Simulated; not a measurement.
The reference is Ba in the bcc (W type) structure (space group Im-3m, No. 229; a = 4.882 Å; relaxed with 0.1 eV smearing). Axes: x, y, z lie along the cube axes.

Computed with PBEsol (PAW; 420 eV plane waves; no spin-orbit coupling).

Strains are applied to the cell and any free atomic positions relax.

One change was made to it. Results:

The shortest interatomic distance grows by 2.1 pm, from 422.8 pm to 424.9 pm; the energy increases by 0.5 meV/atom; the band gap is still zero.

### Question
What was done to the base?
A. uniaxial strain ε_zz = −2.00 %
B. uniaxial strain ε_zz = +1.50 %
C. uniaxial strain ε_zz = +2.50 %

### Answer
B, uniaxial strain ε_zz = +1.50 %. For comparison, the shortest interatomic distance in the other runs: uniaxial strain ε_zz = +2.50 % gives 426.3 pm; uniaxial strain ε_zz = −2.00 % gives 420.0 pm.

Whether these cells are dynamically stable was not tested.
